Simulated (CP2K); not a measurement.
CP2K run on N₂ (P1, 8 atoms in the cell): self-consistent single point.

Level of theory: PBE, GPW, DZVP-MOLOPT-SR-GTH basis, GTH-PBE potentials (GTH_POTENTIALS) in CP2K.

The change in words: atoms moved at random. Reference geometry:
```
CELL_PARAMETERS angstrom
      5.81510     0.00000     0.00000
      0.00000     5.81510     0.00000
      0.00000     0.00000     5.81510
ATOMIC_POSITIONS crystal
  N  0.06390 0.06390 0.06390
  N  0.43610 0.93610 0.56390
  N  0.56390 0.43610 0.93610
  N  0.93610 0.56390 0.43610
  N  0.95414 0.95414 0.95414
  N  0.54586 0.04586 0.45414
  N  0.45414 0.54586 0.04586
  N  0.04586 0.45414 0.54586
```

Reference input (self-consistent single point, DFT PBE, GPW, DZVP-MOLOPT-SR-GTH basis, GTH-PBE potentials (GTH_POTENTIALS)): CUTOFF = 400 Ry; REL_CUTOFF = 60 Ry; SMEAR/METHOD = FERMI_DIRAC; ELECTRONIC_TEMPERATURE = 232.09 K; KPOINTS/SCHEME = MONKHORST-PACK 6 6 6; GAMMA_CENTERED = T; XC_FUNCTIONAL = PBE; N/BASIS_SET = DZVP-MOLOPT-SR-GTH; N/POTENTIAL = GTH-PBE-q5; METHOD = GPW; EPS_DEFAULT = 1e-10; NGRIDS = 5. This run's input differs from it in these lines:

```diff
@@ -70,10 +70,10 @@
       SCALED
-      N        0.06390000     0.06390000     0.06390000
-      N        0.43610000     0.93610000     0.56390000
-      N        0.56390000     0.43610000     0.93610000
-      N        0.93610000     0.56390000     0.43610000
-      N        0.95414000     0.95414000     0.95414000
-      N        0.54586000     0.04586000     0.45414000
-      N        0.45414000     0.54586000     0.04586000
-      N        0.04586000     0.45414000     0.54586000
+      N        0.07270600     0.05583100     0.07230100
+      N        0.43109200     0.93376600     0.55476900
+      N        0.57082600     0.43379900     0.93450400
+      N        0.93047200     0.55890600     0.43163000
+      N        0.94969200     0.96481200     0.95166900
+      N        0.53863800     0.04056000     0.45752800
+      N        0.45353800     0.55552800     0.04960400
+      N        0.05303500     0.45679800     0.54799600
     &END COORD
```

Log, with long lists cut:

```
 SCF WAVEFUNCTION OPTIMIZATION

  Step     Update method      Time    Convergence         Total energy    Change
     1 NoMix/Diag. 0.30E+00      -     0.65169588       -78.5601899229 -7.86E+01
     2 Broy./Diag. 0.30E+00      -     0.07722472       -76.2160627289  2.34E+00
     3 Broy./Diag. 0.30E+00      -     0.11731994       -78.7572869568 -2.54E+00
     4 Broy./Diag. 0.30E+00      -     0.01391274       -79.7846475432 -1.03E+00
     5 Broy./Diag. 0.30E+00      -     0.00113963       -79.5538376065  2.31E-01
     6 Broy./Diag. 0.30E+00      -     0.00013443       -79.5557058439 -1.87E-03
   [... 4 lines left out ...]
    11 Broy./Diag. 0.30E+00      -     0.00000709       -79.5562753091 -1.02E-04
    12 Broy./Diag. 0.30E+00      -     0.00000221       -79.5562512328  2.41E-05
    13 Broy./Diag. 0.30E+00      -     0.00000226       -79.5562278713  2.34E-05
    14 Broy./Diag. 0.30E+00      -     0.00000012       -79.5562254292  2.44E-06
  *** SCF run converged in    14 steps ***

  Overlap energy of the core charge distribution:               0.00001245264328
  Self energy of the core charge distribution:               -198.80495071796318
  Core Hamiltonian energy:                                     56.34326424823479
  Hartree energy:                                              82.42649096894444
  Exchange-correlation energy:                                -19.52104238106260
  Electronic entropic energy:                                  -0.00000000000000
  Fermi energy:                                                -0.16588865760586

  Total energy:                                               -79.55622542920327
  Total energy (extrapolated to T->0):                        -79.55622542920327

   [... lines left out ...]

 STRESS| Analytical stress tensor [bar]
 STRESS|                        x                   y                   z
 STRESS|      x       -2.63523718283E+03   7.20513811202E+04  -3.19793240175E+04
 STRESS|      y        7.20513811202E+04   2.05042079945E+03  -5.61127024474E+04
 STRESS|      z       -3.19793240175E+04  -5.61127024474E+04  -7.67663591180E+03
 STRESS| 1/3 Trace                                            -2.75381743173E+03
```

The run converged in 14 iterations. Against the reference run the free energy rises by 92.7 meV/atom, the pressure goes from 2.54 to -0.28 GPa, the largest force goes from 2.085 to 13.39 eV/Å and the gap on the mesh goes from 7.578 to 6.898 eV.

The starting cell comes from a database of computed structures (which also holds hypothetical and non-ambient phases and stackings), without a prior relaxation at this level. For this run, on top of that: atoms moved at random. Values carry the incompleteness of an atom-centred basis. Forces in this geometry exceed 1 eV/Å.
